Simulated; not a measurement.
## (Ge)1/(GaAs)19 zinc blende (110) superlattice on InP

A (110) superlattice of 1 layers of Ge and 19 of GaAs (both in the zinc blende type), in-plane lattice that of InP; the cell holds Ge2Ga19As19.

Method: PBE (plane waves to 420 eV, PAW). No spin–orbit coupling; PBE gaps are too small against experiment. Its k-point mesh 7×5×1, Fermi–Dirac width 0.01 eV.

| Item | Value |
|---|---|
| period | 40.05 Å |
| in-plane lattice vector | 4.215 Å |
| strain of bulk Ge held on this lattice, in plane and along the normal | +3.46 and +3.37 %, then -1.22 % |
| strain of bulk GaAs held on this lattice, in plane and along the normal | +3.74 and +3.66 %, then -1.51 % |
| PBE gap of the superlattice over the mesh and listed points off it | 0.06 eV, an upper bound: the highest occupied state is at (1/7, 0, 0) and the lowest empty one at Γ, neighbouring mesh points, and between them the gap may be smaller or closed |

```
CELL_PARAMETERS angstrom
      4.21475     0.00000     0.00000
      0.00000     5.95575     0.00000
      0.00000     0.00000    40.05243
ATOMIC_POSITIONS crystal
  Ge 0.00000 0.99798 0.00000
  Ge 0.50000 0.24020 0.00000
  Ga 0.50000 0.49430 0.04968
  As 0.00000 0.74351 0.05033
  Ga 0.00000 0.00620 0.10013
  As 0.50000 0.24985 0.10077
  Ga 0.50000 0.50376 0.15064
  As 0.00000 0.74818 0.15001
  Ga 0.00000 0.00369 0.20010
  As 0.50000 0.24811 0.20046
  Ga 0.50000 0.50346 0.25036
  As 0.00000 0.74810 0.25013
  Ga 0.00000 0.00351 0.30012
  As 0.50000 0.24803 0.30026
  Ga 0.50000 0.50346 0.35019
  As 0.00000 0.74805 0.35010
  Ga 0.00000 0.00345 0.40007
  As 0.50000 0.24803 0.40012
  Ga 0.50000 0.50345 0.45006
  As 0.00000 0.74803 0.45004
  Ga 0.00000 0.00344 0.50000
  As 0.50000 0.24803 0.50000
  Ga 0.50000 0.50345 0.54994
  As 0.00000 0.74803 0.54996
  Ga 0.00000 0.00345 0.59993
  As 0.50000 0.24803 0.59988
  Ga 0.50000 0.50346 0.64981
  As 0.00000 0.74805 0.64990
  Ga 0.00000 0.00351 0.69988
  As 0.50000 0.24803 0.69974
  Ga 0.50000 0.50346 0.74964
  As 0.00000 0.74810 0.74987
  Ga 0.00000 0.00369 0.79990
  As 0.50000 0.24811 0.79954
  Ga 0.50000 0.50376 0.84936
  As 0.00000 0.74818 0.84999
  Ga 0.00000 0.00620 0.89987
  As 0.50000 0.24985 0.89923
  Ga 0.50000 0.49430 0.95032
  As 0.00000 0.74351 0.94967
```
